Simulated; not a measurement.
Start of a relaxation of (CdO)1/(ZrN)13 rock salt (001) superlattice on CdO:

```xyz
28
Lattice="3.3711 0.0000 0.0000 0.0000 3.3711 0.0000 0.0000 0.0000 31.3932" Properties=species:S:1:pos:R:3 pbc="T T T"
Cd     0.0000     0.0000     0.0000
O      1.6856     1.6856     0.0000
Zr     1.6856     1.6856     2.3078
N      0.0000     0.0000     2.3078
Zr     0.0000     0.0000     4.5392
N      1.6856     1.6856     4.5392
Zr     1.6856     1.6856     6.7707
N      0.0000     0.0000     6.7707
Zr     0.0000     0.0000     9.0022
N      1.6856     1.6856     9.0022
Zr     1.6856     1.6856    11.2337
N      0.0000     0.0000    11.2337
Zr     0.0000     0.0000    13.4651
N      1.6856     1.6856    13.4651
Zr     1.6856     1.6856    15.6966
N      0.0000     0.0000    15.6966
Zr     0.0000     0.0000    17.9281
N      1.6856     1.6856    17.9281
Zr     1.6856     1.6856    20.1595
N      0.0000     0.0000    20.1595
Zr     0.0000     0.0000    22.3910
N      1.6856     1.6856    22.3910
Zr     1.6856     1.6856    24.6225
N      0.0000     0.0000    24.6225
Zr     0.0000     0.0000    26.8540
N      1.6856     1.6856    26.8540
Zr     1.6856     1.6856    29.0854
N      0.0000     0.0000    29.0854
```

The numbers are results of PBE (plane waves to 420 eV, PAW), not measurements. Scalar-relativistic, without spin–orbit coupling. Its k-point mesh 11×11×1, Fermi–Dirac width 0.05 eV.

Held fixed: cell quantities a, b, angles; free forces relaxed under 0.02 eV/Å.

Problem. What does it relax into, and how much energy is released?

Solution. The energy falls by 0.188 eV, and the end has space group P4/mmm, which the start had and the run cannot lower.

```xyz
28
Lattice="3.3711 0.0000 0.0000 0.0000 3.3711 0.0000 0.0000 0.0000 31.8071" Properties=species:S:1:pos:R:3 pbc="T T T"
Cd     0.0000     0.0000     0.0000
O      1.6856     1.6856     0.0000
Zr     1.6856     1.6856     2.3876
N      0.0000     0.0000     2.3188
Zr     0.0000     0.0000     4.6177
N      1.6856     1.6856     4.5659
Zr     1.6856     1.6856     6.8347
N      0.0000     0.0000     6.8736
Zr     0.0000     0.0000     9.1219
N      1.6856     1.6856     9.1077
Zr     1.6856     1.6856    11.3817
N      0.0000     0.0000    11.3745
Zr     0.0000     0.0000    13.6326
N      1.6856     1.6856    13.6470
Zr     1.6856     1.6856    15.9036
N      0.0000     0.0000    15.9036
Zr     0.0000     0.0000    18.1745
N      1.6856     1.6856    18.1601
Zr     1.6856     1.6856    20.4254
N      0.0000     0.0000    20.4326
Zr     0.0000     0.0000    22.6852
N      1.6856     1.6856    22.6994
Zr     1.6856     1.6856    24.9724
N      0.0000     0.0000    24.9335
Zr     0.0000     0.0000    27.1894
N      1.6856     1.6856    27.2412
Zr     1.6856     1.6856    29.4195
N      0.0000     0.0000    29.4883
```
